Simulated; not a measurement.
**Cotunnite ZrO₂ (model structure): enthalpy of formation by level of theory**

No measured value is used here.

Task: Put these levels in order of the enthalpy of formation that they give for cotunnite ZrO₂ (model structure), smallest first: LDA, PBE, PBEsol, r²SCAN.

Result: LDA (-3.782 eV/atom), r²SCAN (-3.658 eV/atom), PBEsol (-3.454 eV/atom), PBE (-3.304 eV/atom)

Each level is taken at its own relaxed cell. The program's density-functional and Hartree–Fock values are scalar-relativistic unless marked +SOC, with PAW data made under PBE.

A model structure was made by putting elements into a prototype or built by hand; it is no filed structure, need not be a known phase, and can be a saddle point held by its symmetry.
